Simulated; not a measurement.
A self-consistent single point of Cs2CrAuBr6 (Fm-3m, 10 atoms in the cell) with the unnamed code.

Method: revPBE, default PAW files made with PBE (plane waves; the unnamed code).

```xyz
10
Lattice="0.0000 5.1145 5.1145 5.1145 0.0000 5.1145 5.1145 5.1145 0.0000" Properties=species:S:1:pos:R:3 pbc="T T T"
Cs     2.5572     2.5572     2.5572
Cs     7.6717     7.6717     7.6717
Au     5.1145     5.1145     5.1145
Cr     0.0000     0.0000     0.0000
Br     2.5665     5.1145     5.1145
Br     7.6625     5.1145     5.1145
Br     5.1145     2.5665     5.1145
Br     5.1145     7.6625     5.1145
Br     5.1145     5.1145     2.5665
Br     5.1145     5.1145     7.6625
```
Moments meant for the start (each program seeds them in its own way; μB, in the order of the atoms Cs Cs Au Cr Br Br Br Br Br Br): 0.0 0.0 0.0 3.0 0.0 0.0 0.0 0.0 0.0 0.0.

Reference input (self-consistent single point, DFT, PBE, plane waves, default PAW files): basis.ecutwfc = 420 eV; kpoints.mp_grid.grid = 3 3 3; hamiltonian.xc = pbe; hamiltonian.pseudopotentials = {kind: paw} (the program's default PAW files); magnetization.spin_polarized = true; scf.occupations.method = methfessel_paxton; scf.occupations.width = 0.2 eV. This run's input differs from it in these lines:

Unnamed-code input:
```diff
@@ -21,3 +21,3 @@
 hamiltonian:
-  xc: pbe
+  xc: revpbe
   pseudopotentials: { kind: paw }
```

Output (repeated stretches shortened):

```
SCF iter   1: F=—  HF=-44635.248375 eV  |F-HF|=—  |Δ(HF+E_count)|=         —  Δρ=6.12e-2 (↑6.12e-2 ↓2.77e-2)  dr2=3.44e1  dr2_m=2.52e0  M=4.164 μB ∫|m|=4.516 μB  β_m=0.30  ethr=3.10e-3  ⟨swp⟩=10.1  Hψ=2190  notcnv=0
Mixer restart at iter 1: flushing history
all-band conjugate gradients solve this SCF's bands
preconditioner: auto → Kerker (q_TF=auto, 2.288 Å⁻¹)
spin=Collinear: Kerker preconditioning applied to the charge; magnetization (m = ρ↑ − ρ↓) channel mixes plain (no charge-response kernel on spin).
   [... lines left out ...]
SCF iter  16: F=—  HF=-44629.551015 eV  |F-HF|=—  |Δ(HF+E_count)|=   5.07e-7  S|Δr|=    0.00e0  Δρ=1.04e-5 (↑1.04e-5 ↓8.93e-7)  dr2=3.59e-7  dr2_m=6.68e-8  M=3.039 μB ∫|m|=3.876 μB  β_m=0.76  ethr=6.01e-9  ⟨swp⟩=2.2  Hψ=559  notcnv=0  defer=43
SCF iter  17: F=-44629.551015 eV  HF=-44629.551015 eV  |F-HF|=1.43e-8  |Δ(HF+E_count)|=   1.67e-8  S|Δr|=    0.00e0  Δρ=2.00e-6 (↑2.00e-6 ↓3.84e-7)  dr2=1.61e-8  dr2_m=2.79e-9  M=3.039 μB ∫|m|=3.876 μB  ethr=1.08e-10  ⟨swp⟩=12.2  Hψ=2422  notcnv=0
SCF 1 converged in 17 iterations: F = -44629.551015 eV  dr2 = 1.61e-8
Stability not checked (fill_not_monotonic)
Magnetization: 3.0394 μB (48.0197 up, 44.9803 down)
Absolute magnetization: 3.8656 μB (∫|ρ↑−ρ↓|, with the PAW one-centre terms)
Spin contamination: 0.1796 ħ² per cell (⟨S²⟩ above its minimum at these occupations)
Per-site moments (μB) at R_I (Å): [(0.00274221374317995, 1.4918083567024731), (0.0027422137431800503, 1.491808356702473), (-0.13189322514927096, 1.051066875705), (3.0032035181508974, 1.058661899295), (-0.026458225803933377, 1.051066875705), [...]
Free energy (F): -44629.551015 eV
Internal energy: -44629.560236 eV  (E = F + TS)
   [... lines left out ...]
Fermi energy:    7.101492 eV
   [... lines left out ...]
  atom  10  Br    -0.00000000     0.00000000     1.60878560
--- Stress (GPa, compression-positive) ---
       10.003025      -0.000000      -0.000000
        0.000000      10.003025       0.000000
        0.000000       0.000000      10.003025
  P = ⅓ Tr σ = 10.0030 GPa (100.030 kbar)
  The stress holds the Pulay correction. Without it, at fixed plane waves, as pw.x and ABINIT print it: P = 9.9864 GPa
```

The run converged in 17 iterations. Against the reference run the pressure goes from 8.24 to 10.00 GPa, the largest force moves little (1.601 to 1.609 eV/Å) and the size of the net moment stays at 0.30 μB/atom.

The starting cell was generated: these elements placed on a structure prototype, without a prior relaxation; it need not be a known phase or ordering of this composition. Its lattice was rescaled by a random factor within 2.5 % of one. With one magnetic atom in the cell only a parallel order is possible. With a pressure of about 10 GPa the cell is away from its equilibrium volume at this level. Forces in this geometry exceed 1 eV/Å. The unnamed code's pressure includes its estimate of the finite-basis (Pulay) stress.
